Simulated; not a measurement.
Consider ZnS in the zinc blende structure (space group F-43m, No. 216).

```
CELL_PARAMETERS angstrom
      0.00000     2.72172     2.72172
      2.72172     0.00000     2.72172
      2.72172     2.72172     0.00000
ATOMIC_POSITIONS crystal
  Zn 0.00000 0.00000 0.00000
  S  0.25000 0.25000 0.25000
```

Cartesian axes are those of the cell as printed.

Level of theory: DFT with PBE, PAW potentials and a 420 eV plane-wave cutoff, spin-orbit coupling left out.

For the base:

| Quantity | Value |
|---|---|
| Valley order | Γ 2.02 eV; L along ⟨111⟩ 3.26 eV; X along ⟨100⟩ 3.45 eV |

Modification: tensile biaxial strain of 2.08 % in the plane normal to [111], as in epitaxy on a mismatched substrate; the out-of-plane cell vector and the atoms relax.

Question: How does this affect the in-plane stress and valley order?

Answer: The mean in-plane stress (compression positive) amounts to -2.8 GPa; the valley order (the lowest conduction-band minima on the path, energy above the VBM, named in the base's zone) goes from Γ 2.02 eV; L along ⟨111⟩ 3.26 eV; X along ⟨100⟩ 3.45 eV to Γ 1.78 eV; L along [111] 2.88 eV; L along [1-1-1] 3.18 eV.

The levels and masses belong to the bands next to the band gap. Stability against distortions was not tested.
